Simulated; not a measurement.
Structures of equal composition on the (000-1) surface of wurtzite AlN (N plane on top): 2x2 Al adatom at H3; 2x2 Al adatom at T1. The slabs share one bottom face, and each structure is named by its start. These are constructed structures in small cells; real faces may alloy, dewet or reconstruct in larger ones, and not all known structures of the face are among them. Slabs of about 13 Å with all that they carry, Fermi-Dirac smearing of 0.025 eV. Bottom of the slabs: H caps on 3 of 4 sites. Gaps are those of the whole thin polar slab, with both faces and the field across it, not of the top face alone. Relaxed from the named starts with such symmetry as they have, on meshes of like density; energies extrapolated to zero smearing; no spin-orbit coupling, no U. Spin-polarised runs, if any, are marked in brackets, and their order is one that fits the cell; the others ran without spin. Where a second, spin-polarised start was run, the lower counts.

Host crystal: wurtzite AlN, with a band gap (PBE, scalar-relativistic without spin-orbit coupling).

Calculation: PBE (plane waves to 420 eV, PAW).

### Question
Put the candidates in order of energy per 1x1 cell, lowest first, for PBE.

### Answer
2x2 Al adatom at H3 (0.000 eV, gap 0.31 eV on the mesh), 2x2 Al adatom at T1 (0.778 eV [spin, 2.0 μB a cell], no gap over 0.04 eV on the mesh)
